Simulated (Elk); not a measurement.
# A short convergence ladder for HfC (I4mm, 2 atoms in the cell)

```xyz
2
Lattice="0.0000 2.3316 2.3316 2.3316 0.0000 2.3316 2.3316 2.3316 0.0000" Properties=species:S:1:pos:R:3 pbc="T T T"
Hf     0.0000     0.0000     0.0500
C      2.3316     2.3316     2.3316
```

Base method: LDA (PW92), all-electron FP-LAPW, Elk's shipped species files, APW+lo basis with extra local orbitals (Elk).

Base settings: xctype = 3; rgkmax = 7.5; stype = 3; swidth = 0.00367493 Ha; ngridk = 6 6 6; tforce = true; gmaxvr = 18 1/bohr; lmaxapw = 10; lmaxo = 8; nxlo = 2.

Core times come from one kind of shared machine, to one figure; runs under 30 s give none.

**The k-point mesh**

The second cell is the first with its lattice scaled by 0.98.

Only quantities that move along the ladder and can be compared are tabulated.

| ngridk | free energy less the last step's (meV/atom) | energy of the compressed cell less the first (meV/atom) | core time / last (rough) |
|---|---|---|---|
| 2 2 2 | 604.07 | 22.53 | 0.2 |
| 4 4 4 | 24.92 | -30.88 | – |
| 6 6 6 | 2.67 | -28.25 | 0.7 |
| 7 7 7 | 0.28 | -27.98 | 1.0 |
| 8 8 8 | 0.00 | -29.03 | 1 |

Coarsest ngridk that holds the energy of the compressed cell less the first within 2 meV/atom: not settled: the last two steps still differ by 1.0 meV/atom, over half the tolerance, so the ladder does not show it.

Coarsest ngridk that holds the free energy within 2 meV/atom of the last step, with all finer ones: 7 7 7; the step before is off by 2.7 meV/atom.

On the base run: the starting cell has typed, rounded lattice constants, without a prior relaxation at this level. Its lattice was rescaled by up to half a per cent. One atom was moved a little off its site on purpose. Values depend on the basis (sphere radii, cutoffs, local orbitals), which need not be converged.
